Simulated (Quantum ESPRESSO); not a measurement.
Quantum ESPRESSO is run on a (100) slab of Ca (cut from a parent of space group no. 225; 4 atoms in the cell), and the run fails. The aim is a self-consistent single point with DFT, PBE, plane waves, GBRV 1.5 ultrasoft (PBE) pseudopotentials.

This input was run:

```fortran
&CONTROL
 calculation = 'scf'
 prefix = 'scf'
 outdir = './tmp/'
 pseudo_dir = './'
 verbosity = 'high'
 tprnfor = .true.
 tefield = .true.
 dipfield = .true.
/
&SYSTEM
 ibrav = 0
 nat = 4
 ntyp = 2
 ecutwfc = 40
 ecutrho = 200
 occupations = 'smearing'
 smearing = 'fd'
 degauss = 0.0073499
 edir = 3
 emaxpos = 0.970
 eopreg = 0.05
 eamp = 0.0
/
&ELECTRONS
 conv_thr = 1e-10
 mixing_beta = 0.2
 mixing_mode = 'local-TF'
/
ATOMIC_SPECIES
Ca    40.0780  ca_pbe_v1.uspp.F.UPF
CELL_PARAMETERS {angstrom}
   4.036471000     0.000000000     0.000000000
  -4.036471000     4.036471000     0.000000000
   0.000000000     0.000000000    20.365300000
ATOMIC_POSITIONS {crystal}
Ca    0.000000000    0.000000000    0.431538000
Ca    1.000000000    0.500000000    0.294619000
Ca    0.000000000    0.000000000    0.705381000
Ca    1.000000000    0.500000000    0.568462000
K_POINTS {automatic}
6 6 1  0 0 0
```

Log, with long lists cut:

```
     This program is part of the open-source Quantum ESPRESSO suite
     for quantum simulation of materials; please cite

 %%%%%%%%%%%%%%%%%%%%%%%%%%%%%%%%%%%%%%%%%%%%%%%%%%%%%%%%%%%%%%%%%%%%%%%%%%%%%%
     Error in routine  card_atomic_species (5010):
     cannot read atomic specie from: CELL_PARAMETERS {angstrom}
 %%%%%%%%%%%%%%%%%%%%%%%%%%%%%%%%%%%%%%%%%%%%%%%%%%%%%%%%%%%%%%%%%%%%%%%%%%%%%%

     stopping ...
```

Read the log: what does the program object to, and what is the fix?

The fault is a species count that does not match the list of species. The number of species decides how many lines of the species card are read. To fix it, make the count match the list. The program stopped before any SCF iteration.

The sound input it was made from differs as follows (other fixes are possible):
```diff
- ntyp = 2
+ ntyp = 1
```

With that input, the run converged in 44 iterations: free energy E − TS -4076.7082 eV; Fermi level (on the code's own zero) 1.36 eV; largest force (vector length) 0.180 eV/Å (DFT, PBE, plane waves, GBRV 1.5 ultrasoft (PBE) pseudopotentials).

On the sound input: the starting cell comes from a database of computed structures (which also holds hypothetical and non-ambient phases and stackings), without a prior relaxation at this level. The slab is cut from that crystal, and its faces are unrelaxed. Its lattice was rescaled in the plane by a random factor within 2.5 % of one.
